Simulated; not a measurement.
**TaC: x(Sn) = 0.333, 6 atoms, Immm**

Take TaC in the rock salt structure (space group Fm-3m, No. 225; a = 4.440 Å) as the base.

The other end (x = 1) is TaSn in the rock salt structure (space group Fm-3m, No. 225; a hypothetical phase, not in the database extracts checked): 21.65 Å³/atom, gap zero; this end may not be an ambient phase.

Now apply this change: a fraction x = 0.333 of the C sites is given to Sn, ordered in a cell of 6 atoms (starting symmetry Immm) and fully relaxed.

Computed with plane-wave PAW DFT at the PBEsol level (unnamed code 420 eV), no spin-orbit coupling. Settings: 16×16×16 k-points, 0.05 eV Fermi–Dirac smearing, for the changed cell.

The density decreases by 2.156 g/cm³, from 14.64 g/cm³ to 12.49 g/cm³ and the band gap is still zero. The mixing energy amounts to +0.34 eV/atom (to 0.01 eV only: unlike meshes or grids) (against an end that may be hypothetical) and each C keeps only four close Ta neighbours, two at 2.069 Å and two at 2.199 Å (TaC: six at 2.220 Å), while the mean first-shell Sn–Ta distance is 2.852 Å (end compound 2.787 Å).

Final structure:

```yaml
crystal:
  lattice:
    - [-1.52549, 2.73740, 5.45840]
    - [1.52549, -2.73740, 5.45840]
    - [1.52549, 2.73740, -5.45840]
  atoms:
    - { symbol: C, position: [0.35497, 0.35497, 0.00000] }
    - { symbol: Sn, position: [0.00000, 0.00000, 0.00000] }
    - { symbol: C, position: [0.64503, 0.64503, 0.00000] }
    - { symbol: Ta, position: [0.77304, 0.27304, 0.50000] }
    - { symbol: Ta, position: [0.50000, 0.00000, 0.50000] }
    - { symbol: Ta, position: [0.22696, 0.72696, 0.50000] }
```

Each cell is one ordered arrangement of few atoms, which overstates ordering effects compared with a random alloy. Stability against distortions was not tested. The final runs are not spin-polarised. An odd electron count without spin: Ta3SnC2, TaC and TaSn. TaSn has a high density of states at the Fermi level and may be magnetic at this level. Under x(Sn) = 0.333, 6 atoms, Immm the cell changed shape so far that it is another structure.
